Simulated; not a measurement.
Start from HgTe in the zinc blende structure (space group F-43m, No. 216; a = 6.510 Å). Axes: x, y, z lie along the cube axes.

Calculations: PBEsol, no spin-orbit coupling.

Base values:

| Item | Value |
|---|---|
| Pressure | 0.0 GPa |
| Band gap | zero |
| Shortest interatomic distance | 2.819 Å |

The change: tensile biaxial strain of 3.44 % in the plane normal to [110], as in epitaxy on a mismatched substrate; the out-of-plane cell vector and the atoms relax.

Predict the new energy relative to the base.

The energy goes up by 17 meV/atom.

What happens to the pressure?

The pressure (mean of the normal stresses, compression positive) goes from zero to -1.5 GPa.

Estimate the effect on the band gap.

The band gap stays close to zero: the sampled k-points leave about 0.006 eV between the filled and empty bands, too little to tell a tiny gap from a semimetal without finer sampling.

Predict the new shortest interatomic distance.

The shortest interatomic distance grows by 0.029 Å to 2.848 Å.

A biaxial case was relaxed in a doubled cell and then solved in the primitive one. Spin-orbit coupling, missing from the scalar runs, can matter with Hg and Te. Whether these cells are dynamically stable was not tested. All final runs are without spin polarisation. The zero or small gap of HgTe can change with the level of theory.
